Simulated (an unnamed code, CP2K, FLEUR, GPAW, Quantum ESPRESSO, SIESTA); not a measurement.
a (001) slab of Bi (cut from a parent of space group no. 166; 6 atoms in the cell) computed with different codes at matched settings

Self-consistent single point.

```xyz
6
Lattice="4.4817 0.0000 0.0000 -2.2409 3.8813 0.0000 0.0000 0.0000 25.5038" Properties=species:S:1:pos:R:3 pbc="T T T"
Bi     2.2409     1.2938     8.0000
Bi     0.0000     0.0000     9.5971
Bi     0.0000     2.5875    11.9533
Bi     2.2409     1.2938    13.5505
Bi     0.0000     0.0000    15.9067
Bi     0.0000     2.5875    17.5038
```

All programs got the same cell, k-point mesh and kind of occupations (in the unnamed code's words: kpoints.mp_grid.grid = 5 5 1; scf.occupations.method = fermi_dirac; scf.occupations.width = 0.1 eV); potentials, basis and cutoffs are each program's usual ones.

| code | model | largest force (eV/Å) | k-points | cutoff |
|---|---|---|---|---|
| unnamed code | PBE, PAW files | 0.336 | 5 | default |
| GPAW | PBE, GPAW PAW datasets PBE (gpaw-data 1.0.1) | 0.326 | 5 | 600 eV |
| SIESTA | GGA PBE, numerical atomic orbitals DZP, PseudoDojo PBE standard norm-conserving potentials (rewritten from UPF to PSML) | 0.599 | 13 | grid 350 Ry |
| CP2K | PBE, GPW, DZVP-MOLOPT-PBE-GTH basis, GTH-PBE potentials (POTENTIAL_UZH) | 0.491 | 13 | grid 400 Ry |
| Quantum ESPRESSO | PBE, GBRV 1.5 ultrasoft (PBE) pseudopotentials | 0.331 | 5 | 40 Ry |
| FLEUR | PBE, all-electron FLAPW (FLEUR, film geometry), scalar-relativistic valence | 0.354 | 5 | Kmax 3.9 1/bohr |

Size of the force on each atom (eV/Å): Sizes of forces hide their directions.

```csv
code,Bi1,Bi2,Bi3,Bi4,Bi5,Bi6
unnamed code,0.336,0.078,0.116,0.116,0.078,0.336
GPAW,0.326,0.075,0.108,0.108,0.075,0.326
SIESTA,0.599,0.359,0.285,0.285,0.359,0.599
CP2K,0.491,0.184,0.182,0.182,0.184,0.491
Quantum ESPRESSO,0.331,0.082,0.116,0.116,0.082,0.331
FLEUR,0.354,0.094,0.131,0.131,0.094,0.354
```

The spread over the programs that give each value: largest force within 0.273 eV/Å.

The starting cell has typed, rounded lattice constants, without a prior relaxation at this level. The slab is cut from that crystal, and its faces are unrelaxed. Its lattice was rescaled in the plane by a random factor within 2.5 % of one. On the unnamed code's run: Spin-orbit coupling is off.

Q: Why do the programs differ, and what cannot be compared?

A: Differences of this kind can come from the potentials, where these differ, and from what each basis and cutoff leave unconverged. The valence holds different numbers of electrons (unnamed code 90, GPAW 90, SIESTA 90, CP2K 30, Quantum ESPRESSO 90, FLEUR 90). The zero of total energies and Fermi levels follows the potentials and each program's conventions, so they are not compared here. SIESTA and CP2K use small atom-centred bases, whose incompleteness enters pressures, forces and empty levels differently from a plane-wave cutoff. FLEUR treats all electrons, but the usual bases taken here (sphere radii, linearisation, local orbitals, empty states) were not tested for convergence, so the values are no reference for the others. The programs reduce the same mesh by symmetry to different extents, which changes the work and not the result. In the force vectors, SIESTA (by 0.281) and CP2K (by 0.160) lie more than 0.08 eV/Å from the median of the plane-wave programs.

Left out of this page: ABINIT (failed or unconverged); Elk (not drawn, or without a comparable value).

Keys are those of the unnamed code.
